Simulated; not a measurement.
Given:

A slab with vacuum along the third vector:

```yaml
crystal:
  lattice:
    - [4.29921, 0.00000, 0.00000]
    - [0.00000, 6.08000, 0.00000]
    - [0.00000, 0.00000, 27.00000]
  atoms:
    - { symbol: Cu, position: [0.50000, 0.56956, 0.32626] }
    - { symbol: I, position: [0.00000, 0.74710, 0.29575] }
    - { symbol: Cu, position: [0.00000, 0.97493, 0.37715] }
    - { symbol: I, position: [0.50000, 0.23167, 0.38195] }
    - { symbol: Cu, position: [0.50000, 0.48820, 0.46057] }
    - { symbol: I, position: [0.00000, 0.73854, 0.45955] }
    - { symbol: Cu, position: [0.00000, 0.98820, 0.53943] }
    - { symbol: I, position: [0.50000, 0.23854, 0.54045] }
    - { symbol: Cu, position: [0.50000, 0.47493, 0.62285] }
    - { symbol: I, position: [0.00000, 0.73167, 0.61805] }
    - { symbol: Cu, position: [0.00000, 0.06956, 0.67374] }
    - { symbol: I, position: [0.50000, 0.24710, 0.70425] }
```

Model: 12-atom slab, Cu6I6, 10.7 Å thick at the start, 4x3x1 mesh, Fermi-Dirac 0.025 eV, dipole correction, single point; on the structure that PBE left under its start's symmetry; no spin, no spin-orbit, no U.

### Question
Predict the ionisation potential (bulk valence edge below the top vacuum level) from HSE06, at the PBE geometry run with an electronic-structure code.

### Answer
5.61 eV

### Question
Estimate the surface energy (mean of both faces) that HSE06, at the PBE geometry returns for this input.

### Answer
6 meV/Å^2

### Question
What is the computed electron affinity (the ionisation potential less the bulk band gap) (HSE06, at the PBE geometry)?

### Answer
3.00 eV
